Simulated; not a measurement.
The reference is ZnGeP₂ in the chalcopyrite structure (space group I-42d, No. 122; a = 5.5000 Å, c = 10.8451 Å). Axes: x, y, z lie along a, b, c of the conventional cell.

(Cell as relaxed with PBE.)

Levels (PAW, earlier PAW set): PBE (420 eV, without spin-orbit coupling); PBEsol (420 eV, scalar-relativistic without spin-orbit coupling).

Each level relaxes its own structure.

```tsv
base	PBE	PBEsol
volume per atom	20.50 Å³	19.69 Å³
lattice parameter a	10.393 bohr	10.250 bohr
```

Now apply this change: tensor shear ε_yz = +0.96 % (engineering shear γ = 0.0192); the atoms relax in the strained cell.

```csv
quantity,PBE,PBEsol
"stress (xx, yy, zz, yz, xz, xy; compression positive)","(0.00, 0.02, 0.02, -1.21, 0.00, 0.00) GPa",…
energy relative to the base (free energy F),+1.5 meV/atom,…
shortest interatomic distance,4.446 bohr,…
```

Predict the PBEsol column.


- stress (xx, yy, zz, yz, xz, xy; compression positive), PBEsol: (0.00, 0.02, 0.02, -1.27, 0.00, 0.00) GPa
- energy relative to the base (free energy F), PBEsol: +1.5 meV/atom
- shortest interatomic distance, PBEsol: 4.398 bohr

PBE's shortest interatomic distance lies 0.048 bohr above PBEsol's (1.1 %); the two agree on the energy relative to the base. Neither level is exact; PBEsol is the comparison here, not a measurement.

Whether these cells are dynamically stable was not tested.
